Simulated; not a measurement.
The reference is ZrO2 in the fluorite structure (space group Fm-3m, No. 225; a = 5.0893 Å). Axes: x, y, z lie along the cube axes.

All numbers come from r2SCAN, scalar-relativistic without spin-orbit coupling.

For the base:

| Quantity | Value |
|---|---|
| Valley order | Γ 3.89 eV; X along ⟨100⟩ 4.29 eV; a point along ⟨110⟩, about 0.8 Å⁻¹ from Γ 4.29 eV; L along ⟨111⟩ 4.50 eV |

One thing is altered: biaxial strain +0.50 %, plane normal [111], relaxed out of plane (Cartesian); in-plane vectors clamped, the third vector and the atoms free.

**Question.** What is the hole mass after the change?

**Answer.** The hole mass is 0.28 mₑ along k, 2.9 mₑ across (at X).

**Question.** What does the calculation give for the valley order after the change?

**Answer.** The valley order (the lowest conduction-band minima on the path, energy above the VBM, named in the base's zone) goes from Γ 3.89 eV; X along ⟨100⟩ 4.29 eV; a point along ⟨110⟩, about 0.8 Å⁻¹ from Γ 4.29 eV; L along ⟨111⟩ 4.50 eV to Γ 3.87 eV; a point along [01-1], about 0.8 Å⁻¹ from Γ 4.25 eV; X along [001] 4.27 eV; L along [1-11] 4.44 eV.

**Question.** What happens to the energy relative to the base?

**Answer.** The energy increases by 0.5 meV/atom.

The levels and masses belong to the bands next to the band gap. Effective masses come from finite differences of ±0.01 Å⁻¹. Along k means along the line from Γ to the band edge. Whether these cells are dynamically stable was not tested. This is not the structure that ZrO2 has at room temperature and ambient pressure.
